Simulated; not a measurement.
F on the 1x1 (111) surface of fcc Au (the real clean face reconstructs), one in a 2x2 cell: adsorption energies (eV for each) against ½ F2(g) (plane waves, PAW). Structures relaxed with PBE; the other functionals are single points on them, with slab and gas at the same level. No dispersion, zero-point or thermal terms. Rows are starts at which the adsorbate stayed; left out, since it moved away, changed or didn't bind there, or the run didn't converge: hollow Au-Au-Au over Au at depth 2.4 Å.

Slab: 17 atoms, 7.2 Å thick at the start under the adsorbate (thin: gaps and levels are the slab's own); k 6x6x1, smearing 0.1 eV, dipole-corrected; 8 atoms held, the rest relaxed; each run with such symmetry as its start has; no spin, no spin-orbit, no U, no dispersion correction.

```tsv
site	PBE	RPBE	r2SCAN
top Au	-1.48	-1.38	-1.65
hollow Au-Au-Au over Au at depth 4.8 Å	-1.65	-1.47	-1.92
```

RPBE moves the energies by 0.14 eV on average against PBE and puts 'hollow Au-Au-Au over Au at depth 4.8 Å' lowest, as PBE does. r2SCAN moves the energies by -0.22 eV on average against PBE and puts 'hollow Au-Au-Au over Au at depth 4.8 Å' lowest, as PBE does.

The program is a code for electronic structure.
